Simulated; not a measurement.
Several settings converged on InP (F-43m, 2 atoms in the cell)

```
InP
1.0
    0.00000     2.92619     2.92619
    2.92619     0.00000     2.92619
    2.92619     2.92619     0.00000
In P
1 1
Direct
  0.00000   0.00000   0.00000
  0.25000   0.25000   0.25000
```

Base method: LDA (PW92), PAW files made with PBE (plane waves).

Base settings: basis.ecutwfc = 420 eV; kpoints.mp_grid.grid = 7 7 7; hamiltonian.xc = lda; hamiltonian.pseudopotentials = {kind: paw} (the program's default PAW files); scf.occupations.method = fermi_dirac; scf.occupations.width = 0.02 eV.

Core times come from one kind of shared machine, to one figure; runs under 30 s give none.

**The force threshold of a relaxation**

On InP (R3m, 2 atoms in the cell): one atom moved by 0.15 angstrom.

In this ladder: relax = atoms.

The mesh stays at the base's, so the ladder's end is converged at best in this setting alone.

Only quantities that move along the ladder and can be compared are tabulated.

```tsv
relax.f_tol	free energy less the last step's (meV/atom)	largest force left (eV/Å)	relaxation steps
0.2 eV/Å	1.27	0.2073	3
0.1 eV/Å	0.00	0.0011	3
0.05 eV/Å	0.00	0.0011	3
0.03 eV/Å	0.00	0.0011	3
0.02 eV/Å	0.00	0.0012	4
0.01 eV/Å	0.00	0.0012	4
0.005 eV/Å	0.00	0.0012	4
0.002 eV/Å	0.00	0.0012	4
0.001 eV/Å	0.00	0.0012	4
```

Coarsest relax.f_tol that holds the free energy within 0.1 meV/atom of the last step, with all finer ones: 0.1 eV/Å; the step before is off by 1.3 meV/atom.

Coarsest relax.f_tol that holds the largest force left within 0.02 eV/Å of the last step, with all finer ones: 0.1 eV/Å; the step before is off by 0.21 eV/Å.

**The q mesh of the phonons**

In this ladder: kpoints.mp_grid.grid = 12 12 12; scf.occupations.method = fixed; scf.occupations.width = default; phonons.method = dfpt; phonons.dielectric = true; phonons.rigid_motions = translations.

Only quantities that move along the ladder and can be compared are tabulated.

Thermal sums run over frequencies interpolated from this q mesh.

| phonons.qmesh | zero-point energy (meV/atom) | vibrational free energy at 300 K (meV/atom) | core time / last (rough) |
|---|---|---|---|
| 1 1 1 | 37.40 | -7.94 | 0.3 |
| 2 2 2 | 37.76 | -15.58 | 0.5 |
| 3 3 3 | 37.84 | -15.09 | 1 |

Coarsest phonons.qmesh that holds the zero-point energy within 0.2 meV/atom of the last step, with all finer ones: 2 2 2; the step before is off by 0.44 meV/atom.

Coarsest phonons.qmesh that holds the vibrational free energy at 300 K within 1 meV/atom of the last step, with all finer ones: 2 2 2; the step before is off by 7.1 meV/atom.

On the base run: the starting cell has typed, rounded lattice constants, without a prior relaxation at this level. Its lattice was rescaled by up to half a per cent.

Keys are those of the program.
